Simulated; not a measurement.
Quick settings and what they miss: Al₂O₃ (R-3, 10 atoms in the cell)

Self-consistent single point.

```
CELL_PARAMETERS angstrom
      2.34699     1.35503     4.36632
     -2.34699     1.35503     4.36632
      0.00000    -2.71007     4.36632
ATOMIC_POSITIONS crystal
  Al 0.00000 0.00000 0.00000
  Al 0.50000 0.50000 0.50000
  Al 0.69320 0.69320 0.69320
  Al 0.30680 0.30680 0.30680
  O  0.39604 0.10797 0.72036
  O  0.60396 0.89203 0.27964
  O  0.72036 0.39604 0.10797
  O  0.27964 0.60396 0.89203
  O  0.10797 0.72036 0.39604
  O  0.89203 0.27964 0.60396
```

Computed with r2SCAN, PAW files made with PBE (plane waves).

Base settings: basis.ecutwfc = 36.7 Ry; kpoints.mp_grid.grid = 6 6 6; hamiltonian.xc = r2scan; hamiltonian.pseudopotentials = {kind: paw} (the program's default PAW files); scf.occupations.method = gaussian; scf.occupations.width = 0.0015 Ry.

Tight run (finer mesh or higher cutoff; not a proven limit): basis.ecutwfc: 36.7 Ry → 51.4 Ry; kpoints.mp_grid.grid: 6 6 6 → 9 9 9; scf.convergence.dr2_threshold: default (1e-07 eV) → 1e-09 eV. It gave top of the valence band (on the code's own zero) 7.34 eV; gap on the k-point mesh 7.73 eV; pressure 18.64 GPa; largest force (vector length) 0.559 eV/Å.

Quick runs, as changes from the base:
- A: the base itself
- B: basis.ecutwfc: 36.7 Ry → 29.4 Ry; kpoints.mp_grid.grid: 6 6 6 → 2 2 2; scf.occupations.method: gaussian → methfessel_paxton; scf.occupations.width: 0.0015 Ry → 0.02 Ry; kpoints.mp_grid.shift: default → 0.5 0.5 0.5
- C: basis.ecutwfc: 36.7 Ry → 21.7 Ry; kpoints.mp_grid.grid: 6 6 6 → 4 4 4; hamiltonian.xc: r2scan → lda; scf.occupations.width: 0.0015 Ry → 0.01 Ry [LDA (PW92)]
- D: basis.ecutwfc: 36.7 Ry → 21.7 Ry; kpoints.mp_grid.grid: 6 6 6 → 8 8 8; hamiltonian.xc: r2scan → lda; kpoints.mp_grid.shift: default → 0.5 0.5 0.5; scf.convergence.dr2_threshold: default (1e-07 eV) → 0.001 eV [LDA (PW92)]
- E: basis.ecutwfc: 36.7 Ry → 22 Ry; scf.convergence.dr2_threshold: default (1e-07 eV) → 0.0001 eV
- F: basis.ecutwfc: 36.7 Ry → 15.4 Ry; kpoints.mp_grid.grid: 6 6 6 → 4 4 4; hamiltonian.xc: r2scan → lda; scf.occupations.method: gaussian → cold; scf.occupations.width: 0.0015 Ry → 0.01 Ry; scf.convergence.dr2_threshold: default (1e-07 eV) → 0.0001 eV [LDA (PW92)]

Dashes: energy of C, D, F, another energy zero; count of C, D, F, another kind of functional, whose work the count does not hold.

Gaps are read on each run's own mesh, which may miss the band edges.

† marks runs with another functional, U, potentials or spin treatment: their distance from the tight run is not a convergence error alone.

The count of work is k-points × plane waves × bands × iterations; it is no time. 

Pressures in the table are the program's without its Pulay estimate, at a fixed set of plane waves; the tight run's value above holds the estimate.

The starting cell comes from a database of computed structures (which also holds hypothetical and non-ambient phases and stackings), without a prior relaxation at this level. Its lattice was rescaled by a random factor within 2.5 % of one. In the base run, with a pressure of about 19 GPa the cell is away from its equilibrium volume at this level. The cutoff lies below the one recommended for these files.

| run | energy less tight (meV/atom) | pressure less tight (GPa) | largest miss in a force vector (eV/Å) | gap on the mesh less tight (eV) | count of work / tight |
|---|---|---|---|---|---|
| A | 2.4 | -0.04 | 0.003 | 0.016 | 0.20 |
| B | 7.5 | -0.65 | 0.013 | 0.905 | 0.0072 |
| C† | – | -35.01 | 0.193 | -1.003 | – |
| D† | – | -34.77 | 0.195 | -0.969 | – |
| E | 174.0 | -21.97 | 0.068 | -0.036 | 0.069 |
| F† | – | -191.87 | 0.224 | -1.731 | – |

Among the runs at the tight run's level, the energy misses run from 2.4 to 174.0 meV/atom.

Keys are those of the program.
